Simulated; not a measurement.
**Point defect Mo interstitial in alpha quartz**

Computed with PBE, PAW (plane waves to 420 eV). Cell: 72 sites, 2×2×2 repeats of a cell of 9 atoms; final energies on a 2×2×2 Γ-centred mesh. Site at the start: void with 6O2Si nearest. Finite-size correction: monopole term and site-potential alignment. Dielectric constants: PBE linear response of the host. Host gap at this level: 5.68 eV. Finite-size and sampling errors can reach tenths of an eV here. The semilocal functional narrows the gap, so deep levels can fall outside it. Spin–orbit coupling is left out. Each state is the lowest found from its start.

Formation energies E_f are given with the Fermi level at the valence-band maximum. Chemical conditions: Si-rich (Δμ(Mo) = -1.49 eV, bounded by tetragonal MoSi2; only phases computed here count, gases as isolated molecules at 0 K). Reference phases: Mo: bcc Mo.

The name describes the start; the neighbours show where the atoms ended.

Charges with a result: +2, +1, 0, −1. Others weren't obtained, and one of them could lie lower, also by skipping a charge.

| charge | moment (μB) | point group | largest move off a lattice site (Å) | neighbours of the last Mo atom of the defect at the end (Å) | image correction with alignment (eV) | E_f, Si-rich (eV) | above the lowest spin state (eV) |
|---|---|---|---|---|---|---|---|
| +2 | 2.0 | C1 | 0.45 | O 2.16, O 2.17, O 2.27, O 2.32, O 2.34, O 2.36 | 2.36 | 2.87 | 0.00 |
| +2 | not spin-polarised | C1 | 1.24 | O 1.74, O 2.17, O 2.25, O 2.26, O 2.27, Si 2.34, Si 2.79 | 2.42 | 3.94 | 1.07 |
| +1 | 5.0 | C1 | 0.88 | O 2.17, O 2.19, O 2.61, O 2.76, O 2.76, O 2.81 | 0.83 | 5.07 | 0.00 |
| +1 | 1.0 | C2 | 0.34 | O 2.25, O 2.25, O 2.34, O 2.34, O 2.38, O 2.39 | 0.81 | 5.96 | 0.89 |
| 0 | 4.0 | C1 | 1.12 | O 2.02, O 2.26, Si 2.42, O 2.78, O 2.80, Si 2.90, O 2.93 | 0.00 | 8.78 | 0.00 |
| −1† | 3.0 | – | 0.85 | O 2.00, O 2.11, Si 2.46, Si 2.47, O 2.73, Si 2.93, Si 3.10 | -0.10 | – | 0.00 |
| −1† | 3.0 | – | 0.90 | O 2.12, O 2.25, Si 2.38, Si 2.40, O 2.72, O 3.00, Si 3.06 | -0.10 | – | 0.22 |

† Not settled in this cell, so no level is given: charge −1: a large or scattered potential alignment.

Point groups are those of the whole cell at tolerances of 0.03 and 0.1 Å ("near" where only the looser one holds); none is given for unsettled states.

Starting moments that weren't kept: charge +2 began with 4 μB and ended with 2.0; charge −1 began with 1 μB and ended with 3.0.

Transition levels above the valence-band maximum: ε(+2/+1) = 2.20 eV; ε(+1/0) = 3.71 eV. With a charge missing or unsettled, these needn't be thermodynamic levels.

Flagged in the runs: a doubtful potential alignment, a host whose relaxation on this sampling wasn't shown to rest, a strain field that reaches the edge of the cell.
